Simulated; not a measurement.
PbTiO3 under a change: O on a Pb site (antisite), symmetric start

The parent structure is a 20-atom supercell of PbTiO3 (space group P4mm, No. 99; a = 3.860 Å, c = 4.260 Å) at its relaxed geometry.

It is then changed as follows: one Pb atom is replaced by O, atoms relaxed at fixed cell.

Calculations: PBEsol, scalar-relativistic without spin-orbit coupling. k-mesh 5×5×5 (Γ-centred); smearing 0.01 eV (Fermi–Dirac).

```json
[
 {"quantity": "pressure", "base": "0.0 GPa", "changed": "-2.7 GPa", "shift": "-2.7 GPa"},
 {"quantity": "gap of the supercell", "base": "1.70 eV", "changed": "zero", "shift": "–"},
 {"quantity": "total moment of the cell", "base": "–", "changed": "2.6 μB", "shift": "–"},
 {"quantity": "energy gained by relaxation", "base": "–", "changed": "0.46 eV", "shift": "–"},
 {"quantity": "largest displacement of a host atom from its site in the perfect cell", "base": "–", "changed": "0.34 Å", "shift": "–"},
 {"quantity": "shift of the substituted atom off its lattice site", "base": "–", "changed": "0.46 Å", "shift": "–"}
]
```

Cost of the whole job for the changed cell (relaxation, final SCF and bands): around 16 core-minutes (rough).

Other magnetic orders, which the real material may have, were not ruled out. In so small a cell the defect repeats every few ångströms: this is an ordered compound, not a dilute defect. The mesh was chosen for an insulator and is coarse for the gapless case. The defect started on the symmetric site and kept its symmetry, so it may sit on a saddle. With Pb present, leaving out spin-orbit coupling can change the band edges. No Hubbard U is applied, and correlation can decide whether such a compound is a metal. Spin-polarised in the final run: O on a Pb site (antisite); the other runs are not. The defect cell is spin-polarised and ends with 2.6 μB, a fractional moment that hangs on the mesh and smearing.
